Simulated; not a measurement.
End structure of the (113) surface of germanium started unpaired (0 pairs of surface atoms bonded, no caps); in the relaxation 1 Ge–Ge bond formed, so that 1 pair of top atoms is bonded here (bottom of the slab: 1 pair bonded, H on every dangling bond, free):

```yaml
crystal:
  lattice:
    - [8.14587, 0.00000, 0.00000]
    - [2.03647, 6.75420, 0.00000]
    - [0.00000, 0.00000, 28.50000]
  atoms:
    - { symbol: Ge, position: [0.08918, 0.01272, 0.34154] }
    - { symbol: Ge, position: [0.40208, 0.00678, 0.34097] }
    - { symbol: Ge, position: [0.40133, 0.35520, 0.35231] }
    - { symbol: Ge, position: [0.91924, 0.36247, 0.35318] }
    - { symbol: Ge, position: [0.13484, 0.47094, 0.39863] }
    - { symbol: Ge, position: [0.63726, 0.44229, 0.39500] }
    - { symbol: Ge, position: [0.53979, 0.80999, 0.41047] }
    - { symbol: Ge, position: [0.04862, 0.82960, 0.41297] }
    - { symbol: Ge, position: [0.27519, 0.91000, 0.45963] }
    - { symbol: Ge, position: [0.76865, 0.91068, 0.45584] }
    - { symbol: Ge, position: [0.68121, 0.27300, 0.47244] }
    - { symbol: Ge, position: [0.18161, 0.27580, 0.47291] }
    - { symbol: Ge, position: [0.40909, 0.36364, 0.51842] }
    - { symbol: Ge, position: [0.90909, 0.36364, 0.51842] }
    - { symbol: Ge, position: [0.81818, 0.72727, 0.53365] }
    - { symbol: Ge, position: [0.31818, 0.72727, 0.53365] }
    - { symbol: Ge, position: [0.54599, 0.81975, 0.57905] }
    - { symbol: Ge, position: [0.04440, 0.81766, 0.57977] }
    - { symbol: Ge, position: [0.95182, 0.18402, 0.59384] }
    - { symbol: Ge, position: [0.45863, 0.18181, 0.59622] }
    - { symbol: Ge, position: [0.69008, 0.26406, 0.64449] }
    - { symbol: Ge, position: [0.18585, 0.24252, 0.64212] }
    - { symbol: Ge, position: [0.09824, 0.61353, 0.65539] }
    - { symbol: Ge, position: [0.59119, 0.64385, 0.65717] }
    - { symbol: Ge, position: [0.81327, 0.80216, 0.68547] }
    - { symbol: Ge, position: [0.28978, 0.80327, 0.68576] }
    - { symbol: Ge, position: [0.13890, 0.11501, 0.72430] }
    - { symbol: Ge, position: [0.80907, 0.11299, 0.72378] }
    - { symbol: H, position: [0.04462, 0.92166, 0.29525] }
    - { symbol: H, position: [0.48535, 0.91973, 0.29359] }
    - { symbol: H, position: [0.37464, 0.46439, 0.30412] }
    - { symbol: H, position: [0.89104, 0.47384, 0.30528] }
```

Slab: 32 atoms, 12.3 Å thick at the start with caps and adatoms (thin: gaps and levels are the slab's own); k 4x4x1, smearing 0.025 eV, dipole-corrected; single point; no symmetry held, on the structure that PBE left; no spin, no spin-orbit, no U. In PBE it lies 0.07 eV a 1x1 cell over the lowest computed structure of the same composition (1 pair of surface atoms bonded, no caps, spin-polarised start).

Q: Predict the highest filled level below the top vacuum level from the program with r2SCAN, at the PBE geometry.

A: 4.87 eV

Q: Give the gap of the slab on its k-mesh at the level r2SCAN, at the PBE geometry.

A: 0.23 eV
